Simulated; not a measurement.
```yaml
crystal:
  lattice:
    - [14.00000, 0.00000, 0.00000]
    - [0.00000, 14.00000, 0.00000]
    - [0.00000, 0.00000, 6.01059]
  atoms:
    - { symbol: Pb, position: [0.40283, 0.40283, 0.00000] }
    - { symbol: S, position: [0.40320, 0.40320, 0.50000] }
    - { symbol: S, position: [0.40320, 0.59680, 0.00000] }
    - { symbol: Pb, position: [0.40283, 0.59717, 0.50000] }
    - { symbol: S, position: [0.59680, 0.40320, 0.00000] }
    - { symbol: Pb, position: [0.59717, 0.40283, 0.50000] }
    - { symbol: Pb, position: [0.59717, 0.59717, 0.00000] }
    - { symbol: S, position: [0.59680, 0.59680, 0.50000] }
```

Levels: PBE (plane waves to 420 eV, PAW); PBE with spin-orbit coupling; r2SCAN (plane waves to 500 eV, PAW); the program with HSE06. Unmarked values and the geometry are of the first. Mesh 1×1×6. No spin polarisation. It repeats along c; a and b span vacuum. An idealised model, cut from the bulk lattice. It keeps the symmetry and period of its start, so it need not be a minimum against all distortions. Values not marked SOC lack spin–orbit coupling. On relaxing, bonds broke or formed, so the name tells the start alone. HSE06 ran on a 1×1×3 mesh and at PBE's edge points. Buckling under compression is shut out by symmetry and the short period.

Q: Give the properties of this body.

A: 
```
Quantity                                                                              Value
---------------------------------------------------------  --------------------------------
largest distance between nuclei across the axis                                      3.85 Å
PBE gap                                                    2.07 eV, direct at the zone edge
electron mass along the axis (PBE)                                                  0.14 mₑ
hole mass along the axis (PBE)                                                      0.14 mₑ
valence and conduction edges under the vacuum level (PBE)                  4.83 and 2.76 eV
PBE+SOC gap at this geometry                                                        1.68 eV
r2SCAN gap at this geometry                                                         2.47 eV
HSE06 gap at this geometry                                                          2.76 eV
axial stiffness dF/dε                                                                 42 nN
```
